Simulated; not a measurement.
```xyz
2
Lattice="0.0000 0.0000 -4.5946 -2.3938 3.3854 -2.2973 2.3938 3.3854 -2.2973" Properties=species:S:1:pos:R:3 pbc="T T T"
Cd     0.0000     0.0233    -4.5946
Te     0.0000     5.0548    -6.8919
```

No spin polarisation.

Level of theory: PBE, spin-orbit coupling left out, earlier PAW set. k-mesh 9×9×9 (Γ-centred); smearing 0.05 eV (Fermi–Dirac).

### Question
Estimate the band gap.

### Answer
0.38 eV.

### Question
Predict the electron mass.

### Answer
0.043 mₑ out of plane, 0.050 mₑ in plane (at Γ).

A biaxial case was relaxed in a doubled cell and then solved in the primitive one. Spin-orbit coupling, missing from the scalar runs, can matter with Te. The cells carry an imposed strain or load. Masses are band curvatures over ±0.01 Å⁻¹ around the edge. No phonon test of stability was made. The cell was made from CdTe in the zinc blende structure (space group F-43m, No. 216) by this change: biaxial strain +2.30 %, plane normal [110], relaxed out of plane.
